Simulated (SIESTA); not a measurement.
**A short convergence ladder for LaAlO3 (Pm-3m, 5 atoms in the cell)**

```
CELL_PARAMETERS angstrom
      3.82905     0.00000     0.00000
      0.00000     3.82905     0.00000
      0.00000     0.00000     3.82905
ATOMIC_POSITIONS crystal
  La 0.00000 0.00000 0.00000
  Al 0.50000 0.50000 0.50000
  O  0.50000 0.00000 0.50000
  O  0.00000 0.50000 0.50000
  O  0.50000 0.50000 0.00000
```

Base method: SIESTA with GGA PBE, numerical atomic orbitals DZP, PseudoDojo PBE standard norm-conserving potentials (rewritten from UPF to PSML).

Base settings: XC.functional = GGA; XC.authors = PBE; potentials = PseudoDojo PBE standard; PAO.BasisSize = DZP; PAO.EnergyShift = 0.01 Ry; MeshCutoff = 400 Ry; kgrid.MonkhorstPack = 3 3 3; OccupationFunction = FD; ElectronicTemperature = 20 meV; MaxSCFIterations = 150.

Core times come from one kind of shared machine, to one figure; runs under 30 s give none. Rows with the same number of relaxation steps and the same force left did the same work, so the differences in time between them are noise.

**The force threshold of a relaxation**

On LaAlO3 (P4mm, 5 atoms in the cell): one atom moved by 0.15 angstrom.

In this ladder: MD.TypeOfRun = CG; MD.Steps = 40.

The mesh stays at the base's, so the ladder's end is converged at best in this setting alone.

Only quantities that move along the ladder and can be compared are tabulated; the gap is left out on so coarse a mesh.

| MD.MaxForceTol | largest force left (eV/Å) | relaxation steps | core time / last (rough) |
|---|---|---|---|
| 0.2 eV/Ang | 0.0191 | 7 | 0.2 |
| 0.1 eV/Ang | 0.0191 | 7 | 0.4 |
| 0.05 eV/Ang | 0.0191 | 7 | 0.2 |
| 0.03 eV/Ang | 0.0191 | 7 | 0.3 |
| 0.02 eV/Ang | 0.0191 | 7 | 0.2 |
| 0.01 eV/Ang | 0.0086 | 9 | 0.5 |
| 0.005 eV/Ang | 0.0013 | 26 | 0.6 |
| 0.002 eV/Ang | 0.0013 | 26 | 1.0 |
| 0.001 eV/Ang | 0.0009 | 34 | 1 |

Coarsest MD.MaxForceTol that holds the largest force left within 0.01 eV/Å of the last step, with all finer ones: 0.01 eV/Ang; the step before is off by 0.018 eV/Å.

On the base run: the starting cell has typed, rounded lattice constants, without a prior relaxation at this level. Its lattice was rescaled by up to half a per cent. Values carry the incompleteness of an atom-centred basis.
